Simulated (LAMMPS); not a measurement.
Liquid Si at 2110 K and zero pressure, started from the melt, with several potentials, in cells of their own sizes.

Potentials compared:
- MEAM AlSiMgCuFe.meam: classical MD, pair style meam, file AlSiMgCuFe.meam (LAMMPS); Jelinek, Groh, Horstemeyer, Houze, Kim, Wagner, Moitra and Baskes, Phys Rev B, 85, 245102 (2012)
- MEAM Si_1.meam.spline: classical MD, pair style meam/spline, file Si_1.meam.spline (LAMMPS); Lenosky, Sadigh, Alonso, Bulatov, de la Rubia, Kim, Voter and Kress, Modell Simul Mater Sci Eng, 8, 825 (2000)
- MEAM Si_2.meam.spline: classical MD, pair style meam/spline, file Si_2.meam.spline (LAMMPS); Du, Lenosky, Hennig, Goedecker, Wilkins, Phys Stat Sol, 248, 2050 (2011)
- MEAM library.meam-Si: classical MD, pair style meam, file library.meam (library.meam-Si) (LAMMPS); Baskes, Phys Rev B, 46, 2727-2742 (1992)
- SNAP Si_Zuo_JPCA2020.quadratic.snap: MD with a machine-learned potential, pair style snap, file Si_Zuo_JPCA2020.quadratic.snap (LAMMPS); Y. Zuo, C. Chen, X, Li, Z. Deng, Y. Chen, J. Behler, G. Csányi, A. V. Shapeev, A. P. Thompson, M. A. Wood, S. P. Ong, "Performance and Cost Assessment of Machine Learning Interatomic Potentials" J. Phys. Chem. A 124, 4, 731-745 (2020)
- SNAP Si_Zuo_JPCA2020.snap: MD with a machine-learned potential, pair style snap, file Si_Zuo_JPCA2020.snap (LAMMPS); Y. Zuo, C. Chen, X, Li, Z. Deng, Y. Chen, J. Behler, G. Csányi, A. V. Shapeev, A. P. Thompson, M. A. Wood, S. P. Ong, "Performance and Cost Assessment of Machine Learning Interatomic Potentials" J. Phys. Chem. A 124, 4, 731-745 (2020)
- Si.edip: classical MD, pair style edip, file Si.edip (LAMMPS); Justo, Bazant, Kaxiras, Bulatov and Yip, Phys Rev B, 58, 2539 (1998)
- Si.sw: classical MD, pair style sw, file Si.sw (LAMMPS); Stillinger and Weber,  Phys Rev B, 31, 5262, (1985)
- Si.tersoff.mod: classical MD, pair style tersoff/mod, file Si.tersoff.mod (LAMMPS); Kumagai, Izumi, Hara and Sakai, Comp Mat Sci, 39, 457 (2007)
- Si.tersoff.modc: classical MD, pair style tersoff/mod/c, file Si.tersoff.modc (LAMMPS)
- SiCGe.tersoff-Si(D)-Ge: classical MD, pair style tersoff, file SiCGe.tersoff (SiCGe.tersoff-Si(D)-Ge) (LAMMPS); Tersoff, Phys Rev B, 39, 5566 (1989)
- SiC_1994.tersoff: classical MD, pair style tersoff, file SiC_1994.tersoff (LAMMPS); Tersoff, Phys Rev B, 49, 16349 (1994)
- SiC_Erhart-Albe.tersoff: classical MD, pair style tersoff, file SiC_Erhart-Albe.tersoff (LAMMPS); Erhart and Albe, Phys Rev B, 71, 035211 (2005)

```tsv
potential	state	volume	first peak of g(r)	coordination number	self-diffusion coefficient of Si (not corrected for cell size)	mean frequency of the velocity spectrum (diffusive part included)	rough cost (ms per atom and simulated ps)
Si.edip	liquid	21.03 ± 0.02 Å³/atom	2.46 Å, height 3.3	4.61 (counted to 2.90 Å)	(1.12 ± 0.03) × 10^-4 cm²/s	8.7 THz	1 to 3
MEAM AlSiMgCuFe.meam	liquid	21.428 ± 0.006 Å³/atom	2.66 Å, height 2.6	7.12 (counted to 3.34 Å)	(1.45 ± 0.04) × 10^-4 cm²/s	8.1 THz	3 to 10
MEAM Si_1.meam.spline	liquid	15.658 ± 0.003 Å³/atom	2.40 Å, height 2.4	7.85 (counted to 3.14 Å)	(1.91 ± 0.05) × 10^-4 cm²/s	7.0 THz	3 to 10
MEAM Si_2.meam.spline	liquid	18.44 ± 0.03 Å³/atom	2.37 Å, height 2.2	5.88 (counted to 3.06 Å)	(1.76 ± 0.06) × 10^-4 cm²/s	6.3 THz	10 to 30
MEAM library.meam-Si	liquid	20.681 ± 0.007 Å³/atom	2.63 Å, height 2.3	7.27 (counted to 3.34 Å)	(6.3 ± 0.1) × 10^-5 cm²/s	9.6 THz	3 to 10
SNAP Si_Zuo_JPCA2020.quadratic.snap	liquid	19.47 ± 0.04 Å³/atom	2.44 Å, height 2.1	6.43 (counted to 3.18 Å)	(3.4 ± 0.2) × 10^-4 cm²/s	5.0 THz	100 to 300
SNAP Si_Zuo_JPCA2020.snap	liquid	19.75 ± 0.04 Å³/atom	2.45 Å, height 2.1	7.17 (counted to 3.34 Å)	(3.3 ± 0.2) × 10^-4 cm²/s	5.1 THz	300 to 1000
Si.sw	liquid	19.093 ± 0.005 Å³/atom	2.52 Å, height 2.1	8.5 (counted to 3.46 Å)	(1.23 ± 0.03) × 10^-4 cm²/s	8.3 THz	3 to 10
Si.tersoff.mod	liquid	18.18 ± 0.02 Å³/atom	2.43 Å, height 2.4	6.06 (counted to 3.06 Å)	(1.38 ± 0.02) × 10^-4 cm²/s	7.8 THz	3 to 10
Si.tersoff.modc	liquid	19.60 ± 0.02 Å³/atom	2.40 Å, height 2.9	4.51 (counted to 2.90 Å)	(4.05 ± 0.03) × 10^-5 cm²/s	9.4 THz	3 to 10
SiCGe.tersoff-Si(D)-Ge	liquid	20.63 ± 0.03 Å³/atom	2.40 Å, height 3.0	4.24 (counted to 2.90 Å)	(3.3 ± 0.1) × 10^-6 cm²/s	10.5 THz	1 to 3
SiC_1994.tersoff	liquid	20.74 ± 0.04 Å³/atom	2.39 Å, height 3.0	4.20 (counted to 2.90 Å)	(3.10 ± 0.09) × 10^-6 cm²/s	10.5 THz	1 to 3
SiC_Erhart-Albe.tersoff	liquid	20.49 ± 0.01 Å³/atom	2.40 Å, height 3.1	4.29 (counted to 2.90 Å)	(9.9 ± 0.2) × 10^-6 cm²/s	10.3 THz	3 to 10
```

Costs are rough: whole-run CPU time with set-up and analysis, from shared machines, in bands a factor of about three wide.

Caution (rows MEAM Si_1.meam.spline; MEAM Si_2.meam.spline; MEAM library.meam-Si; SNAP Si_Zuo_JPCA2020.quadratic.snap; SNAP Si_Zuo_JPCA2020.snap; Si.sw; SiCGe.tersoff-Si(D)-Ge; SiC_1994.tersoff): a run this short can hold a crystal over, or a liquid under, the potential's own melting point, which these runs don't give.

Caution: the potential MEAM library.meam-Si is a first-neighbour MEAM set with a 4 Å cutoff, used here without a parameter file and away from the static properties it was fitted to.

Caution (rows SNAP Si_Zuo_JPCA2020.snap; SiCGe.tersoff-Si(D)-Ge; SiC_1994.tersoff; SiC_Erhart-Albe.tersoff): enthalpy drifts during the constant-pressure average: a transition or slow ageing; fluctuation values are void.

Caution (row SiC_Erhart-Albe.tersoff): this liquid lies under the melting point of about 2580 K that SiC_Erhart-Albe.tersoff gives, so it is undercooled.

States go by the mean squared displacement: a species diffuses where it passes 1.5 Å², still rises and gives D over 1e-6 cm²/s; a crystal has left its structure where atoms lie 0.35 Å off their sites on average or a cubic box changes its shape by 3 %, or the axial ratios of another lie 8 % off the starting cell's, which the potential's own relaxation can also do.

Errors of D are the spread over four groups of atoms in one short run; a floor of about 5 %, a picked value, is safer.

The ± values are statistical; the model's systematic error is not in them. For pure Si, SiCGe.tersoff-Si(D)-Ge and SiC_1994.tersoff are the same potential, so the differences between their rows are scatter between two short runs of a slow, ageing liquid.
